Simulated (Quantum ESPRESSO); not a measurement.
**Convergence test for MoSe2 (P6_3/mmc, 6 atoms in the cell)**

```xyz
6
Lattice="3.3197 0.0000 0.0000 -1.6599 2.8750 0.0000 0.0000 0.0000 13.8705" Properties=species:S:1:pos:R:3 pbc="T T T"
Mo     0.0000     0.0000     3.4676
Mo     0.0000     0.0000    10.4028
Se     0.0000     1.9166     5.1175
Se     1.6599     0.9583     8.7530
Se     1.6599     0.9583    12.0527
Se     0.0000     1.9166     1.8177
```

Level of theory: PBE, PSlibrary ultrasoft (PBE) pseudopotentials (plane waves; Quantum ESPRESSO).

The starting cell comes from a database of computed structures (which also holds hypothetical and non-ambient phases and stackings), without a prior relaxation at this level. Its lattice was rescaled by a random factor within 2.5 % of one. Spin polarisation is off.

Held fixed: ecutwfc = 55 Ry; ecutrho = 330 Ry; occupations = fixed; potentials = {Mo: Mo.pbe-spn-rrkjus_psl.1.0.0.UPF, Se: Se.pbe-n-rrkjus_psl.1.0.0.UPF}; K_POINTS = automatic 7 7 1 0 0 0; nbnd = 32; mixing_beta = 0.7.

ΔF is the free energy per atom less that of the last row (1e-13 Ry).

```
conv_thr   ΔF (meV/atom)  pressure (GPa)  largest force (eV/Å)  iterations
---------  -------------  --------------  --------------------  ----------
0.0001 Ry           0.03            1.77                 0.299           5
1e-05 Ry            0.00            2.00                 0.336           6
1e-07 Ry            0.00            1.91                 0.335           8
1e-09 Ry            0.00            1.91                 0.334          10
1e-10 Ry            0.00            1.91                 0.334          11
1e-11 Ry            0.00            1.91                 0.334          11
1e-13 Ry            0.00            1.91                 0.334          13
```

Energy within 1 meV/atom of the last row: from conv_thr = 0.0001 Ry on, the coarsest one.

Left out of this page: 1 run of the series outside the window shown, repeating another row's setting, or not comparable.
